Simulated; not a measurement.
## Computed paths: O vacancy in cubic BaSnO3, charge state +2

System: O vacancy in cubic BaSnO3 (charge state +2). The numbers are results of PBE, PAW (plane waves to 420 eV), not measurements.

60-site cell at the relaxed PBE lattice, one k-point at (0.250, 0.250, 0.250), smearing 0.05 eV, spin-restricted, no finite-size correction. No zero-point or tunnelling terms. Spin-orbit coupling is left out. PBE gaps are too small, and in this host the defect's levels may merge with the bands. The charge state is imposed; whether it is stable for some Fermi level was not computed. Forms of the defect that were not tried may lie lower.

Barriers: single points on a 2×2×2 k-point mesh shifted by half a step at the bands' geometries.

In the ideal cubic crystal all O sites are equivalent, and so are all hops between nearest O sites. The two rows are thus the same hop in two directions of a small 2×2×3 cell with unequal sides. The gap between their barriers (0.66 and 0.87 eV) and between their sites' energies comes from the finite cell and shows how uncertain the barrier is; it isn't a property of the material.

```json
[
 {"Route": "a nearby O atom hops onto the vacant site", "Start site over the lowest site run (eV)": "0.01", "Hop (Å)": "2.55", "Forward barrier (eV)": "0.66", "Backward barrier (eV)": "0.68", "Neighbours at the start": "Sn at 2.05, Sn at 2.18 Å", "Neighbours at the saddle": "2 Ba at 2.51; Sn at 1.94 Å", "Saddle order": "not checked, on a symmetry element", "Forward, on the band's own sampling (eV)": "0.66"},
 {"Route": "a nearby O atom hops onto the vacant site", "Start site over the lowest site run (eV)": "0.01", "Hop (Å)": "2.71", "Forward barrier (eV)": "0.87", "Backward barrier (eV)": "0.87", "Neighbours at the start": "Sn at 2.06, Sn at 2.14 Å", "Neighbours at the saddle": "2 Ba at 2.51; Sn at 1.93 Å", "Saddle order": "not checked, on a symmetry element", "Forward, on the band's own sampling (eV)": "0.83"}
]
```

Paths come from CI-NEB runs. In this cell, the lowest saddle point lies 0.68 eV above the lowest of the sites run (a nearby O atom hops onto the vacant site); other sites, such as split forms, and other routes may lie lower. A band can be held on a symmetry element, so unchecked saddle points there may be too high.
